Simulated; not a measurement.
Data:

```
AsB
1.0
    0.00000     2.42641     2.21883
    2.42641     0.00000     2.21883
    2.42641     2.42641     0.00000
B As
1 1
Direct
  0.00000   0.00000   0.00000
  0.25000   0.25000   0.25000
```

Method: PBE with spin-orbit coupling, rigid bands (plane waves, PAW). Condition of this run: uniaxial stress along [001] of 16 GPa (compression positive) (the target of the relaxation). Geometry: cell and atoms relaxed with PBEsol, then loaded as said.

**Question.** Is this a good metal at this level?

**Answer.** No. No gap is resolved, and few carriers conduct, as in a semimetal or a zero-gap semiconductor. N(E_F) = 0.025 states/eV a cell at 300 K and the Drude plasma energy along the best axis is 0.59 eV, several times under that of a simple or noble metal.
